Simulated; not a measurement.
Arrangements of (Ga,Si)(P,Si) (zinc blende start, 32 atoms, Ga 0.500, Si 0.500, P 0.500, Si 0.500; order is counted within each sublattice: 0 is random, negative favours unlike neighbours; against end members of that type):

A. P1 cell, first-shell order -0.12
B. P1 cell, first-shell order -0.08
C. P1 cell, first-shell order -0.33
D. P1 cell, first-shell order 0.00

Computed with PBE (plane waves to 420 eV, PAW). No spin–orbit coupling; PBE gaps are too small against experiment.

Q: Does this first-shell order alone rank them by mixing enthalpy?

A: No. Lowest first, in meV per site of the (Ga,Si) sublattice: A (182), C (226), D (250), B (271). The order within a sublattice doesn't count the Ga–Si and Si–P bonds between the sublattices, which also matter for the energy.
